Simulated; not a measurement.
Y on the Al site in corundum (start: the Al site; 120-site cell, 2×2×2 Γ-centred sampling), Al-rich (Δμ(Al) = 0.00 eV, Δμ(Y) = -1.76 eV, bounded by YAl3 (P6_3/mmc); only phases computed here count, gases as isolated molecules at 0 K). Computed with PBE, PAW (plane waves to 420 eV). In charge state 0 (not spin-polarised) the formation energy is 2.66 eV. The crystal has 4.57 × 10^22 Al sites per cm³.

Q: Estimate the equilibrium concentration at 1300 K in the dilute limit, leaving out vibrational entropy and degeneracy.

A: kT = 0.1120 eV; c = N exp(−E_f / kT) = 4.57 × 10^22 × exp(−23.7) ≈ 2 × 10^12 cm^-3. An error of 0.2 eV in E_f moves this by a factor of 6.
